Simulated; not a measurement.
Take Rh in the fcc (Cu type) structure (space group Fm-3m, No. 225; a = 3.832 Å; relaxed with 0.1 eV smearing) as the base. Axes: x, y, z lie along the cube axes.

Computed with PBE, PAW, 420 eV (no SOC), earlier PAW set.

For the base:

The volume per atom is 14.07 Å³.

One thing is altered: tensile biaxial strain of 3.58 % in the plane normal to [110], as in epitaxy on a mismatched substrate; the out-of-plane cell vector and the atoms relax.

Problem. What happens to the volume per atom?

Solution. The volume per atom grows by 0.75 Å³, from 14.07 Å³ to 14.82 Å³.

A biaxial case was relaxed in a doubled cell and then solved in the primitive one. No phonon test of stability was made. The final runs are not spin-polarised. Rh lies near a magnetic instability that expansion can trigger; it was not tested.
